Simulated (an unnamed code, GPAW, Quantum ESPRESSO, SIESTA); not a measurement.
**One structure in several programs: Mg2Pd (I4/mmm, 3 atoms in the cell)**

Self-consistent single point.

```
CELL_PARAMETERS angstrom
     -1.60804     1.60804     5.00282
      1.60804    -1.60804     5.00282
      1.60804     1.60804    -5.00282
ATOMIC_POSITIONS crystal
  Mg 0.64722 0.64722 0.00000
  Mg 0.35278 0.35278 0.00000
  Pd 0.00000 0.00000 0.00000
```

Shared settings, as the unnamed code writes them: kpoints.mp_grid.grid = 7 7 7; scf.occupations.method = fermi_dirac; scf.occupations.width = 0.1 eV. Potentials and cutoffs stand in the table.

```json
[
 {"code": "GPAW", "model": "LDA (Perdew-Wang 92), GPAW PAW datasets LDA (gpaw-data 1.0.1)", "pressure (GPa)": "-1.72", "largest force (eV/Å)": "0.111", "cutoff": "800 eV"},
 {"code": "SIESTA", "model": "LDA PW92, numerical atomic orbitals DZP, PseudoDojo LDA standard norm-conserving potentials (rewritten from UPF to PSML)", "pressure (GPa)": "-0.92", "largest force (eV/Å)": "0.076", "cutoff": "grid 400 Ry"},
 {"code": "Quantum ESPRESSO", "model": "LDA (PZ), GBRV 1.5 ultrasoft (LDA) pseudopotentials", "pressure (GPa)": "-1.88", "largest force (eV/Å)": "0.116", "cutoff": "40 Ry"},
 {"code": "unnamed code", "model": "LDA (PW92), PAW files made with PBE", "pressure (GPa)": "-1.86", "largest force (eV/Å)": "0.117", "cutoff": "default"}
]
```

On the unnamed code's run: spin polarisation is off.

The spread over the programs that give each value: pressure within 0.96 GPa; largest force within 0.041 eV/Å.

SIESTA uses small atom-centred bases, whose incompleteness enters pressures, forces and empty levels differently from a plane-wave cutoff. The unnamed code's pressure is given at a fixed set of plane waves, as the other plane-wave codes print theirs. The same LDA comes in different parametrisations, which differ slightly.

On the base mesh (12 12 12) the same programs gave: the unnamed code pressure -1.95 GPa; Quantum ESPRESSO pressure -1.97 GPa; GPAW pressure -1.81 GPa; SIESTA pressure -0.99 GPa.

The starting cell comes from a database of computed structures (which also holds hypothetical and non-ambient phases and stackings), without a prior relaxation at this level. Its lattice was rescaled by a random factor within 2.5 % of one.

Left out of this page: CP2K (on another mesh); FLEUR (not drawn, or without a comparable value).

Keys are those of the unnamed code.
